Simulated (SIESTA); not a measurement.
```
CELL_PARAMETERS angstrom
      1.56132     0.90143     5.75614
     -1.56132     0.90143     5.75614
      0.00000    -1.80285     5.75614
ATOMIC_POSITIONS crystal
  Cu 0.00000 0.00000 0.00000
  Rh 0.50000 0.50000 0.50000
  O  0.89284 0.89284 0.89284
  O  0.10716 0.10716 0.10716
```

Method: SIESTA with LDA PW92+U, numerical atomic orbitals DZP, PseudoDojo LDA standard norm-conserving potentials (rewritten from UPF to PSML).

The set-up and first iterations of a SIESTA log for CuRhO2 (R-3m, 4 atoms in the cell):

```
reinit: Reading from file input.fdf

reinit: System Name: CuRhO2
reinit: System Label: curho2

coor:   Atomic-coordinates input format  =     Cartesian coordinates
coor:                                          (in units of alat)

siesta: Atomic coordinates (Bohr) and species
siesta:      0.00000   0.00000   0.00000  1        1
siesta:      0.00000  -0.00000  16.31629  2        2
siesta:      0.00000  -0.00000  29.13558  3        3
siesta:     -0.00000  -0.00000   3.49701  3        4

siesta: System type = bulk

initatomlists: Number of atoms, orbitals, and projectors:      4    64    62

siesta: ******************** Simulation parameters ****************************
redata: Spin configuration                          = none
redata: Time-Reversal Symmetry                      = T
redata: Number of Atomic Species                    =        3
redata: Mesh Cutoff                                 =   350.0000 Ry
   [... lines left out ...]
diag: Orthogonalization factor                      =  0.100E-05
diag: Memory factor                                 =  1.0000

superc: Internal auxiliary supercell:     7 x     7 x     7  =     343
superc: Number of atoms, orbitals, and projectors:   1372  21952  21266

                        Single-point calculation

superc: Internal auxiliary supercell:     7 x     7 x     7  =     343
superc: Number of atoms, orbitals, and projectors:   1372  21952  21266

outcell: Unit cell vectors (Ang):
        1.561316    0.901426    5.756140
       -1.561316    0.901426    5.756140
        0.000000   -1.802853    5.756140

outcell: Cell vector modules (Ang)   :    6.031867    6.031867    6.031868
outcell: Cell angles (23,13,12) (deg):     30.0030     30.0030     30.0030
outcell: Cell volume (Ang**3)        :     48.6075
new_DM -- step:     1
Initializing Density Matrix...

Attempting to read DM from file... Failed...
DM filled with atomic data:

InitMesh: MESH = 72 x 72 x 72 = 373248
InitMesh: Mesh cutoff (required, used) =   350.000   432.419 Ry
hubbard_term: recalculating local occupations    1
hubbard_term: maximum change in local occup.    0.935700
hubbard_term: recalculating Hamiltonian

stepf: Fermi-Dirac step function
hubbard_term: recalculating local occupations    1
hubbard_term: maximum change in local occup.    0.650860
hubbard_term: recalculating Hamiltonian
        iscf     Eharris(eV)        E_KS(eV)     FreeEng(eV)     dDmax    Ef(eV) dHmax(eV)
   scf:    1    -9011.796625    -9164.437998    -9164.489663  1.701166  0.227791 62.479832
   scf:    2    -8988.963699    -9169.003380    -9169.072803  1.085589 -0.484629 42.651283
   scf:    3    -9244.252217    -9234.373214    -9234.373245  0.857364 -3.392246  8.594929
   scf:    4    -9236.667350    -9236.008532    -9236.008569  0.131633 -3.122977  5.206841
   scf:    5    -9236.832725    -9236.486631    -9236.486705  0.107635 -3.121099  2.176738
   scf:    6    -9235.592500    -9236.328989    -9236.334282  0.146621 -3.028229  4.289078
   scf:    7    -9236.701677    -9236.619950    -9236.621015  0.082671 -3.215569  0.513721
   scf:    8    -9236.543163    -9236.596572    -9236.597165  0.034378 -3.254683  1.215019
   scf:    9    -9236.625110    -9236.610931    -9236.611786  0.023773 -3.215544  0.667094
   scf:   10    -9236.616762    -9236.615118    -9236.616341  0.017881 -3.182578  0.050524
hubbard_term: recalculating local occupations    2
hubbard_term: maximum change in local occup.    0.457278
hubbard_term: recalculating Hamiltonian
   scf:   11    -9238.815584    -9238.813041    -9238.814275  0.002987 -3.187903  2.222833
hubbard_term: recalculating local occupations    3
hubbard_term: maximum change in local occup.    0.000469
   scf:   12    -9238.815695    -9238.813730    -9238.814938  0.001361 -3.189901  2.209728
hubbard_term: recalculating local occupations    4
   [... lines left out ...]
```

Problem. How does the run end?

Solution. The run converged in 35 iterations. Convergence of the loop says nothing yet on basis, mesh or lower states. It ends on: free energy E − TS -9238.9625 eV; top of the valence band (on the code's own zero) -3.82 eV; gap on the k-point mesh 0.67 eV; pressure -14.02 GPa; largest force (vector length) 0.626 eV/Å; Hubbard energy 2.281 eV. The log goes on:

```
   scf:   26    -9238.962782    -9238.962222    -9238.962339  0.004928 -3.467518  0.057900
hubbard_term: recalculating local occupations   15
   [... lines left out ...]
   scf:   32    -9238.961861    -9238.961861    -9238.961972  0.000019 -3.472681  0.000633
hubbard_term: recalculating local occupations   21
hubbard_term: maximum change in local occup.    0.000210
   scf:   33    -9238.961856    -9238.961856    -9238.961968  0.000020 -3.472667  0.000429
hubbard_term: recalculating local occupations   22
hubbard_term: maximum change in local occup.    0.000210
   scf:   34    -9238.961856    -9238.961856    -9238.961967  0.000011 -3.472654  0.000284
hubbard_term: recalculating local occupations   23
hubbard_term: maximum change in local occup.    0.000210
   scf:   35    -9238.961855    -9238.961855    -9238.961966  0.000008 -3.472644  0.000198
SCF Convergence by DM+H criterion
max |DM_out - DM_in|         :     0.0000076235
max |H_out - H_in|      (eV) :     0.0001977669
DFT+U population converged by dTol_pop criteria:
max |pop(DFT+U)_i - pop(DFT+U)_j|:     0.0002101278
SCF cycle converged after 35 iterations

Using DM_out to compute the final energy and forces
hubbard_term: recalculating local occupations   24
hubbard_term: maximum change in local occup.    0.000210
hubbard_term: recalculating Hamiltonian and forces

siesta: E_KS(eV) =            -9238.9623

siesta: E_KS - E_eggbox =     -9238.9623

siesta: Atomic forces (eV/Ang):
     1   -0.000000   -0.000000    0.000000
     2   -0.000000   -0.000000   -0.000000
     3   -0.000000   -0.000000   -0.625881
     4   -0.000000    0.000000    0.625881
   Tot   -0.000000    0.000000   -0.000000
   Max    0.625881
   Res    0.255515    sqrt( Sum f_i^2 / 3N )
   Max    0.625881    constrained

   [... lines left out ...]
siesta: FreeEng =     -9238.962457
   [... lines left out ...]

siesta: Stress tensor (static) (eV/Ang**3):
siesta:     0.087961    0.000000    0.000000
siesta:     0.000000    0.087961    0.000000
siesta:    -0.000000    0.000000    0.086644

siesta: Cell volume =         48.607541 Ang**3

siesta: Pressure (static):
siesta:                Solid            Molecule  Units
siesta:          -0.00095324         -0.00031901  Ry/Bohr**3
siesta:          -0.08752203         -0.02928998  eV/Ang**3
siesta:        -140.22574698        -46.92772921  kBar
```

For comparison: a first run (DFT, LDA PW92, numerical atomic orbitals DZP, PseudoDojo LDA standard norm-conserving potentials (rewritten from UPF to PSML)) was changed to give this one (DFTU.ProjectorGenerationMethod: default → 2; DFTU.CutoffNorm: default → 0.9; DFTU.FirstIteration: default → true; DFTU.proj: default → [Cu 1, n=3 2, 5.00 0.00, 0.00 0.00]), and from it to this one the pressure goes from -15.05 to -14.02 GPa, the largest force goes from 0.383 to 0.626 eV/Å and the gap on the mesh goes from 0.627 to 0.669 eV.

The starting cell comes from a database of computed structures (which also holds hypothetical and non-ambient phases and stackings), without a prior relaxation at this level. Its lattice was rescaled by a random factor within 2.5 % of one. Spin polarisation is off. The U value (5 eV on Cu 3d) is a test value, and it acts on a nominally full shell, as copper is Cu(I) here. Values carry the incompleteness of an atom-centred basis. With a pressure of about -14 GPa the cell is away from its equilibrium volume at this level.

The run was DFT, LDA PW92+U, numerical atomic orbitals DZP, PseudoDojo LDA standard norm-conserving potentials (rewritten from UPF to PSML). Main settings of its input:

- XC.functional = LDA
- XC.authors = PW92
- potentials = PseudoDojo LDA standard
- PAO.BasisSize = DZP
- PAO.EnergyShift = 0.01 Ry
- MeshCutoff = 350 Ry
- kgrid.MonkhorstPack = 6 6 6
- OccupationFunction = FD
- ElectronicTemperature = 0.05 eV
- DFTU.ProjectorGenerationMethod = 2
- DFTU.CutoffNorm = 0.9
- DFTU.FirstIteration = true
